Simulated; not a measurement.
```
CELL_PARAMETERS angstrom
      3.91030     0.00000     0.00000
     -1.95515     3.38642     0.00000
      0.00000     0.00000    31.92747
ATOMIC_POSITIONS crystal
  Ca 0.00000 0.00000 0.00000
  Ca 0.33333 0.66667 0.10000
  Ca 0.66667 0.33333 0.20000
  Ca 0.00000 0.00000 0.30000
  Ca 0.33333 0.66667 0.40000
  Ca 0.66667 0.33333 0.50000
  Ca 0.00000 0.00000 0.60000
  Ca 0.33333 0.66667 0.70000
  Ca 0.66667 0.33333 0.80000
  Ca 0.33333 0.66667 0.90000
```

The numbers are results of PBE (plane waves to 420 eV, PAW), not measurements. No spin–orbit coupling. Its k-point mesh 27×27×5, Fermi–Dirac width 0.1 eV.

Task: This stack holds a planar fault. Which, and at what energy?

Result: 1 × extrinsic fault in 3C of Ca, layers hccccccchc; about 20 mJ/m² each.
